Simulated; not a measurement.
# The (100) surface of cubic HfO2 (a high-symmetry phase, unstable at 0 K and held by its symmetry) in its 1x1 cell (cut with top plane Hf, bottom plane Hf), relaxed from an ideal cut (the real face may reconstruct), outermost plane spacing 1.27 Å in the ideal cut (one of several cuts of this face), with 1 Hf a cell over the bulk's ratio

Level of theory: r2SCAN, at the PBE geometry (plane waves to 500 eV, PAW).

Slab: 16 atoms, Hf6O10, 12.7 Å thick at the start; k 7x7x1, smearing 0.025 eV, dipole-corrected; single point; on the structure that PBE left under its start's symmetry; no spin, no spin-orbit, no U.

```yaml
ionisation potential (bulk valence edge below the top vacuum level): 8.87 eV
electron affinity (the ionisation potential less the bulk band gap): 4.63 eV
cost: very roughly 2.6 core-minutes
```
